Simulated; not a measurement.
End structure of O on the 1x1 (111) surface of fcc Al, one in a 3x3 cell, started at the site 'hollow Al-Al-Al over Al at depth 4.6 Å':

```
CELL_PARAMETERS angstrom
      8.57429     0.00000     0.00000
     -4.28715     7.42555     0.00000
      0.00000     0.00000    26.50000
ATOMIC_POSITIONS crystal
  Al 0.11111 0.22222 0.36842
  Al 0.11111 0.55556 0.36842
  Al 0.11111 0.88889 0.36842
  Al 0.44444 0.22222 0.36842
  Al 0.44444 0.55556 0.36842
  Al 0.44444 0.88889 0.36842
  Al 0.77778 0.22222 0.36842
  Al 0.77778 0.55556 0.36842
  Al 0.77778 0.88889 0.36842
  Al 0.22222 0.11111 0.45674
  Al 0.22222 0.44444 0.45674
  Al 0.22222 0.77778 0.45674
  Al 0.55556 0.11111 0.45674
  Al 0.55556 0.44444 0.45674
  Al 0.55556 0.77778 0.45674
  Al 0.88889 0.11111 0.45674
  Al 0.88889 0.44444 0.45674
  Al 0.88889 0.77778 0.45674
  Al 0.00003 0.00001 0.54330
  Al 0.99993 0.33340 0.54356
  Al 0.99993 0.66653 0.54356
  Al 0.33332 0.00001 0.54330
  Al 0.33332 0.33331 0.54330
  Al 0.33148 0.66574 0.54239
  Al 0.66759 0.00185 0.54239
  Al 0.66681 0.33340 0.54356
  Al 0.66759 0.66574 0.54239
  Al 0.10782 0.22551 0.63262
  Al 0.11041 0.55520 0.63279
  Al 0.10782 0.88231 0.63262
  Al 0.45103 0.22551 0.63262
  Al 0.44594 0.55855 0.62895
  Al 0.44594 0.88739 0.62895
  Al 0.77813 0.22292 0.63279
  Al 0.77813 0.55520 0.63279
  Al 0.77478 0.88739 0.62895
  O  0.22222 0.11111 0.66153
```

Set-up: 37 atoms, 7.0 Å thick at the start under the adsorbate (thin: gaps and levels are the slab's own); mesh 4x4x1; 0.1 eV smearing; dipole correction on; 18 atoms held, the rest relaxed; start symmetry kept, larger cells not searched; spin-polarised, no spin-orbit, no U, no dispersion correction. The starting moment vanished. At the end it is bonded to 3 Al. In PBE it is, or lies within 0.03 eV of, the lowest of the starts that converged.

A negative adsorption energy means that the adsorbate is more stable on the surface than in its reference.

Q: What change of the step from the bottom to the top vacuum level, against the clean slab does PBE give?

A: -0.008 eV

Q: Give the work function of the top face at the level PBE.

A: 3.99 eV

Q: Predict the adsorption energy against ½ O2(g) from PBE.

A: -4.30 eV
